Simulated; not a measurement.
Consider Al in the fcc (Cu type) structure (space group Fm-3m, No. 225; a = 4.041 Å; relaxed with 0.1 eV smearing). Axes: x, y, z lie along the cube axes.

Calculations: plane-wave PAW DFT at the PBE level (unnamed code 420 eV), without spin-orbit coupling, earlier PAW set.

Before the change:

```
Property                        Result
-----------------------------  -------
Shortest interatomic distance  2.857 Å
```

Now apply this change: compressive biaxial strain of 1.71 % in the plane normal to [111], as in epitaxy on a mismatched substrate; the out-of-plane cell vector and the atoms relax.

Q: What happens to the shortest interatomic distance?

A: The shortest interatomic distance drops by 0.049 Å, from 2.857 Å to 2.808 Å.

Q: How does this affect the out-of-plane strain?

A: The out-of-plane strain is +1.72 %.

Stability against distortions was not tested.
